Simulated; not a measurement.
Here is the system:

```
CELL_PARAMETERS angstrom
      3.08938     0.00000     0.00000
      1.54469     2.67548     0.00000
      1.54469    -0.89183     2.48973
ATOMIC_POSITIONS crystal
  Ti 0.00000 0.00000 0.00000
  C  0.00000 0.50000 0.50000
```

No spin polarisation.

Level of theory: PBE (PAW, no SOC). Γ-centred 23×23×23 mesh, Fermi–Dirac width 0.1 eV.

Estimate the band gap.

Zero.

Predict the mean in-plane stress (compression positive).

-4.3 GPa.

The cells carry an imposed strain or load. Whether these cells are dynamically stable was not tested. All final runs are without spin polarisation. The cell was made from TiC in the rock salt structure (space group Fm-3m, No. 225) by this change: biaxial strain +0.83 %, plane normal [111], relaxed out of plane.
